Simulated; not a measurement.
## Response to strain in La

Start from La (space group P6_3/mmc, No. 194; a = 3.7695 Å, c = 12.1136 Å; relaxed with 0.1 eV smearing). Axes: x lies along a and z along c of the hexagonal cell.

Strains are applied to the cell and any free atomic positions relax; under biaxial strain the out-of-plane vector relaxes too; under stress the whole cell relaxes.

Method: PBE, no spin-orbit coupling.

Notes on the quantities. pressure: mean of the normal stresses, compression positive.

```tsv
change	pressure	volume per atom	space group
base	0.0 GPa	37.27 Å³	P6_3/mmc (No. 194)
biaxial strain −2.46 %, plane normal [001], relaxed out of plane	1.1 GPa	35.79 Å³	P6_3/mmc (No. 194)
biaxial strain +0.41 %, plane normal [001], relaxed out of plane	-0.2 GPa	37.51 Å³	P6_3/mmc (No. 194)
biaxial strain +0.46 %, plane normal [001], relaxed out of plane	-0.2 GPa	37.54 Å³	P6_3/mmc (No. 194)
biaxial strain +2.05 %, plane normal [001], relaxed out of plane	-0.8 GPa	38.51 Å³	P6_3/mmc (No. 194)
isotropic strain +1.24 %	(withheld)	38.67 Å³	P6_3/mmc (No. 194)
uniaxial strain ε_xx = +0.31 %	-0.1 GPa	37.38 Å³	Cmcm (No. 63)
uniaxial strain ε_yy = +0.52 %	-0.1 GPa	37.46 Å³	Cmcm (No. 63)
uniaxial strain ε_yy = +2.94 %	-0.7 GPa	38.36 Å³	Cmcm (No. 63)
uniaxial stress, 8 GPa compression along z	–	34.56 Å³	P6_3/mmc (No. 194)
```

Task: What belongs in the blanks?

Result: 
- isotropic strain +1.24 %, pressure: -0.9 GPa

Beyond what the load breaks, stability against distortions was not tested.
